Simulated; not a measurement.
Base system: Ni in the fcc (Cu type) structure (space group Fm-3m, No. 225; a = 3.4788 Å; ferromagnetic; relaxed with 0.1 eV smearing). Axes: x, y, z lie along the cube axes.

Method: r2SCAN, PAW, cutoff 500 eV, no spin-orbit coupling.

For the base:

- Shortest interatomic distance: 2.460 Å

Now apply this change: tensor shear ε_xz = −2.71 % (engineering shear γ = -0.0542); the atoms relax in the strained cell.

Problem. What happens to the shortest interatomic distance?

Solution. The shortest interatomic distance shrinks by 0.067 Å, from 2.460 Å to 2.393 Å.

Problem. What happens to the stress?

Solution. The stress (xx, yy, zz, yz, xz, xy; compression positive) amounts to (1.2, -0.2, 1.2, 0.0, 8.0, 0.0) GPa.

The magnetic state is the one reached from the starting moments; the real material's order can differ, and small cells can't hold many antiferromagnetic ones. No phonon test of stability was made.
